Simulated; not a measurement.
**C on the B site (C_B) in zinc-blende BN**

These are PBE, PAW (plane waves to 420 eV) values and carry that method's errors. A 2×2×2 supercell of 64 sites was used; the energies come from a 2×2×2 shifted sampling of its zone. Site at the start: the B site. Energies of charged states are corrected for periodic images (point charge plus alignment at distant sites). Dielectric constants: PBE linear response of the host. Host gap at this level: 4.46 eV. Finite-size and sampling errors can reach tenths of an eV here. PBE underestimates the host's gap, which shifts levels and can delocalise carriers. Spin–orbit coupling is left out. Each state is the lowest found from its start.

Formation energies E_f are given with the Fermi level at the valence-band maximum. Chemical conditions: B-rich (Δμ(B) = 0.00 eV, Δμ(C) = -0.53 eV, bounded by B13C2 (R-3m); only phases computed here count, gases as isolated molecules at 0 K). Reference phases: B: alpha boron, C: graphite.

```csv
charge,moment (μB),largest move off a lattice site (Å),image correction with alignment (eV),"E_f, B-rich (eV)"
+1,not spin-polarised,0.06,0.37,2.81
0,1.0,0.30,0.01,7.14
−1,not spin-polarised,0.62,0.30,11.36
```

Only one start was run for each charge, so lower states may exist.

Transition levels above the valence-band maximum: ε(+1/0) = 4.33 eV; ε(0/−1) = 4.22 eV. On the lower envelope of the bound states, inside the gap: (+1/−1) at 4.28 eV; the others aren't thermodynamic. They lie closer together than the finite-size and sampling errors, so it isn't settled that the neutral state is never the stable one.
